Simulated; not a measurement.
Consider HfN in the rock salt structure (space group Fm-3m, No. 225; a = 4.525 Å).

Structures relaxed with r2SCAN, spin-orbit coupling left out.

Base:

Simulated powder pattern, Cu Kα, λ = 1.54184 Å (kinematic, ideal powder, no thermal factors, no anomalous dispersion; the 8 strongest lines at most, above 2 %, up to 2θ = 90°):

```json
[
 {"2θ (°)": "34.32", "I/Imax (%)": "100", "hkl": "(111)"},
 {"2θ (°)": "39.84", "I/Imax (%)": "68", "hkl": "(200)"},
 {"2θ (°)": "57.61", "I/Imax (%)": "46", "hkl": "(220)"},
 {"2θ (°)": "68.80", "I/Imax (%)": "44", "hkl": "(311)"},
 {"2θ (°)": "72.33", "I/Imax (%)": "16", "hkl": "(222)"},
 {"2θ (°)": "85.91", "I/Imax (%)": "7.7", "hkl": "(400)"}
]
```

Perturbation: the cell is scaled by 1.0033 in all directions; the atoms relax in the strained cell.

### Question
Predict the new powder pattern.

### Answer

Simulated powder pattern, Cu Kα, λ = 1.54184 Å (kinematic, ideal powder, no thermal factors, no anomalous dispersion; the 8 strongest lines at most, above 2 %, up to 2θ = 90°):

```csv
2θ (°),d (Å),I/Imax (%),hkl
34.21,2.621,100,(111)
39.70,2.270,68,(200)
57.40,1.605,46,(220)
68.55,1.369,44,(311)
72.05,1.311,16,(222)
85.56,1.135,7.7,(400)
```

The indices refer to the base's conventional cell; one index is shown for lines that coincide.

Whether these cells are dynamically stable was not tested. The final runs are not spin-polarised. An odd electron count without spin: HfN.
